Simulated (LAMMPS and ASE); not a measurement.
Interatomic potentials scored against PBE on 6 thermal frames of RuSi (B20), 64 atoms, from CHGNet MD at 1050 K and 0 GPa (started from the crystal; by its diffusion the run was solid).

Reference: DFT, PBE, plane waves, the unnamed code's default PAW set, run with the unnamed code at one k-point, whose own sampling error enters the misses (most for metals); rms force 1.31 eV/Å, static pressure 1.8 GPa, which carries the basis error of a finite cutoff. Potentials ran in LAMMPS and ASE. The frames were drawn by MD with CHGNet 0.3.0, so they lie where that potential goes, which can favour it. The MPtrj networks were trained on PBE and PBE+U, and their training set holds relaxations of crystals, many of these compositions among them. Potentials trained on another functional, or fitted to measurement, also carry the gap between that and the reference.

- SevenNet-l3i5: SevenNet-l3i5, trained on MPtrj
- CHGNet 0.3.0: CHGNet 0.3.0, trained on MPtrj (PBE and PBE+U)
- CHGNet r2SCAN: CHGNet transfer-learned on r2SCAN data
- SevenNet-0: SevenNet-0, trained on MPtrj

```tsv
potential	force RMSE (eV/Å)	RMSE over rms force	force correlation	relative energy RMSE (meV/atom)	static pressure miss (GPa)
SevenNet-l3i5	0.36	0.27	0.96	4.2	-0.8
SevenNet-0	0.44	0.34	0.96	3.7	-1.4
CHGNet 0.3.0	0.64	0.49	0.95	3.7	-1.9
CHGNet r2SCAN	1.0	0.78	0.89	8.1	-7.0
```
